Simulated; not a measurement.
```
BAsO4
1.0
   -2.16393     2.16393     3.38655
    2.16393    -2.16393     3.38655
    2.16393     2.16393    -3.38655
B As O
1 1 4
Direct
  0.25000   0.75000   0.50000
  0.00000   0.00000   0.00000
  0.14590   0.04592   0.45782
  0.95408   0.41190   0.09998
  0.58810   0.68807   0.54218
  0.31193   0.85410   0.90002
```

A single point on BAsO4 with a change (pressure 5 GPa), its geometry relaxed with PBEsol.

The values are results of PBEsol, PAW, 420 eV (spin-orbit coupling included), not measurements. Γ-centred 10×10×10 mesh, Fermi–Dirac width 0.05 eV.

Task: Predict the electron mass, pressure and band gap.

Result: 
* **Electron mass**: 0.57 mₑ along c, 0.65 mₑ across (at Γ)
* **Pressure**: 4.99 GPa
* **Band gap**: 4.69 eV

Single points use the geometry relaxed with PBEsol. Load acts through the strain it causes; cell and atoms are relaxed under it. Effective masses come from finite differences of ±0.01 Å⁻¹. No phonon test of stability was made. Competing high-pressure phases were not computed. The cell was made from BAsO$_{4}$ (space group I-4, No. 82) by this change: pressure 5 GPa.
